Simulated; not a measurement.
Generalised stacking-fault line: NaF (rock salt), {100} plane, cut in the gap of 2.35 Å between FNa and FNa layers, slip along 1/2<110>

All values below come from PBE (plane waves to 420 eV, PAW).

One fault in a tilted periodic cell of 6 layers (14.103 Å high, held); atoms relax along the normal alone, which with the held height raises the peaks somewhat. Slip vector 3.324 Å long. k-points: Γ-centred 8×8×2 mesh; occupations: Fermi-Dirac, 0.050 eV; spin polarisation not allowed. Spin-orbit coupling is left out.

(fraction of slip, γ (mJ/m²)): (0.000, 0); (0.083, 43); (0.167, 163); (0.250, 328); (0.333, 485); (0.417, 589); (0.500, 624); (0.583, 589); (0.667, 485); (0.750, 328); (0.833, 163); (0.917, 43)

| Quantity | Result |
|---|---|
| highest fault energy on the line | 624 mJ/m² at 0.50 of the slip |
| inner minima (faults that can rest on this line) | none on the points computed |
| steepest rise (ideal shear stress of rigid slip, from neighbouring points) | 6.0 GPa |
| pressure of the held cell at the peak | 0.50 GPa |
